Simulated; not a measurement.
Effect of pressure 3 GPa on BaF2

The parent structure is BaF$_{2}$ in the fluorite structure (space group Fm-3m, No. 225; a = 6.137 Å).

Now apply this change: cell and atoms relaxed at a pressure of 3 GPa.

Calculations: PBEsol (PAW, no SOC). Γ-centred 9×9×9 mesh, Fermi–Dirac width 0.05 eV.

* **Volume per atom**: 18.44 Å³ (base 19.27 Å³)
* **Lattice parameter a**: 6.049 Å (base 6.137 Å)
* **Shortest interatomic distance**: 2.619 Å (base 2.658 Å)
* **Enthalpy H = E + PV relative to the base's energy**: +0.35 eV/atom
* **Band gap**: 7.00 eV (base 6.83 eV)
* **Gap character**: indirect, K–Γ (36 % along) → Γ (base indirect, K–Γ (36 % along) → Γ)
* **Smallest direct gap**: 7.16 eV (base 6.95 eV)
* **Mean gap deformation potential ΔEg/Δln V**: -4.1 eV
* **Width of the top valence band**: 0.33 eV (base 0.26 eV)
* **Electron mass**: 0.48 mₑ (at Γ) (base 0.48 mₑ (at Γ))
* **Valley order (the lowest conduction-band minima on the path, energy above the VBM, named in the base's zone)**: Γ 7.00 eV; X along ⟨100⟩ 7.35 eV (base Γ 6.83 eV; X along ⟨100⟩ 7.29 eV)

Final structure:

```xyz
3
Lattice="0.0000 3.0245 3.0245 3.0245 0.0000 3.0245 3.0245 3.0245 0.0000" Properties=species:S:1:pos:R:3 pbc="T T T"
Ba     0.0000     0.0000     0.0000
F      1.5122     1.5122     1.5122
F      4.5367     4.5367     4.5367
```

Cost of the whole job for the changed cell (relaxation, final SCF and bands): about 12 core-seconds (a rough figure).

Load acts through the strain it causes; cell and atoms are relaxed under it. Masses are band curvatures over ±0.01 Å⁻¹ around the edge. Stability against distortions was not tested.
